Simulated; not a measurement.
**BaTiO3: response to strain**

The parent structure is BaTiO₃ (space group P4mm, No. 99; a = 3.985 Å, c = 4.201 Å). Axes: x, y, z lie along a, b, c of the conventional cell.

Strains are applied to the cell and any free atomic positions relax; under biaxial strain the out-of-plane vector relaxes too; under stress the whole cell relaxes.

All numbers come from PBE, without spin-orbit coupling.

Notes on the quantities. energy relative to the base: free energy F; pressure: mean of the normal stresses, compression positive.

```json
[
 {"change": "base", "energy relative to the base": "0 meV/atom", "band gap": "1.84 eV", "pressure": "0.00 GPa", "width of the top valence band": "1.39 eV", "volume per atom": "13.35 Å³"},
 {"change": "biaxial strain −2.04 %, plane normal [001], relaxed out of plane", "energy relative to the base": "+7.5 meV/atom", "band gap": "1.89 eV", "pressure": "2.70 GPa", "width of the top valence band": "1.79 eV", "volume per atom": "13.44 Å³"},
 {"change": "biaxial strain −1.40 %, plane normal [001], relaxed out of plane", "energy relative to the base": "+3.6 meV/atom", "band gap": "1.88 eV", "pressure": "1.99 GPa", "width of the top valence band": "1.63 eV", "volume per atom": "13.37 Å³"},
 {"change": "biaxial strain −1.04 %, plane normal [001], relaxed out of plane", "energy relative to the base": "+2.0 meV/atom", "band gap": "1.87 eV", "pressure": "1.52 GPa", "width of the top valence band": "1.55 eV", "volume per atom": "13.35 Å³"},
 {"change": "isotropic strain −3.56 %", "energy relative to the base": "+69 meV/atom", "band gap": "1.98 eV", "pressure": "18.14 GPa", "width of the top valence band": "1.23 eV", "volume per atom": "11.97 Å³"},
 {"change": "isotropic strain −2.90 %", "energy relative to the base": "+45 meV/atom", "band gap": "1.96 eV", "pressure": "13.94 GPa", "width of the top valence band": "1.26 eV", "volume per atom": "12.22 Å³"},
 {"change": "uniaxial stress, 8 GPa compression along z", "energy relative to the base": "+19 meV/atom", "band gap": "1.74 eV", "pressure": "–", "width of the top valence band": "0.99 eV", "volume per atom": "12.82 Å³"},
 {"change": "tensor shear ε_yz = −2.49 %", "energy relative to the base": "+7.0 meV/atom", "band gap": "2.13 eV", "pressure": "1.14 GPa", "width of the top valence band": "–", "volume per atom": "13.34 Å³"}
]
```

Stability under load was not tested beyond the relaxation. The final runs are not spin-polarised.
